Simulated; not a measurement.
Start from PbTiO3 in the cubic perovskite structure (space group Pm-3m, No. 221; a = 3.9664 Å). Axes: x, y, z lie along the cube axes.

Levels (PAW): PBE (420 eV, no spin-orbit coupling); r2SCAN (500 eV, without spin-orbit coupling).

Its gap is 1.66 eV with PBE and 1.95 eV with r2SCAN.

It is then changed as follows: tensile biaxial strain of 3.93 % in the plane normal to [111], as in epitaxy on a mismatched substrate; the out-of-plane cell vector and the atoms relax.

With PBE the gap becomes 1.60 eV.

If the r2SCAN correction stayed the same, what would the r2SCAN gap be, and what does the r2SCAN run give?

A rigid correction of +0.29 eV gives 1.89 eV. The r2SCAN run gives 1.88 eV, so the two effects roughly add.

Single points use the geometry relaxed with PBE. With Pb present, leaving out spin-orbit coupling can change the band edges. No phonon test of stability was made. The final runs are not spin-polarised. Many cubic perovskites are stable only at high temperature; tilts and polar distortions were not tested. This is not the structure that PbTiO3 has at room temperature and ambient pressure.
